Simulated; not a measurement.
ZnTe under load (space group I-4m2), r2SCAN with spin-orbit coupling, rigid bands. Condition of this run: uniaxial stress zz = 1 GPa (compression positive) (the target of the relaxation). Band gap 1.50 eV, N_c = 9.46e17 cm⁻³ and N_v = 5.72e18 cm⁻³ at 300 K, conductivity masses along x (a = (0.00, 3.08, 2.98) Å; b = (3.08, 0.00, 2.98) Å; c = (3.08, 3.08, 0.00) Å) of 0.118 mₑ (electrons) and 0.496 mₑ (holes). Take k_BT = 0.02585 eV.

**Question.** Find the intrinsic carrier density and the intrinsic Fermi level.

**Answer.** n_i = √(N_c N_v) exp(−E_g/2k_BT) = 2.33e18 × exp(−29.01) = 5.9e5 cm⁻³. The level lies (k_BT/2) ln(N_v/N_c) = 23 meV from mid-gap (positive towards the conduction band). Each 0.1 eV added to the gap lowers n_i by a factor of 6.9.

**Question.** What built-in voltage has an abrupt junction with N_A = 1e16 and N_D = 1e17 cm⁻³, all dopants ionised?

**Answer.** V_bi = E_g/e − (k_BT/e) ln(N_c N_v/(N_A N_D)) = 1.50 − 0.02585 × 8.60 = 1.28 V, for the computed gap.

**Question.** What thermal injection velocity √(2k_BT/πm) limits a ballistic channel along the direction named?

**Answer.** 1.57e7 cm/s for electrons and 7.64e6 cm/s for holes, a ratio of √(m_h/m_e) = 2.05, for dilute carriers.

Rigid bands with the computed gap; masses take one relaxation time for all states.
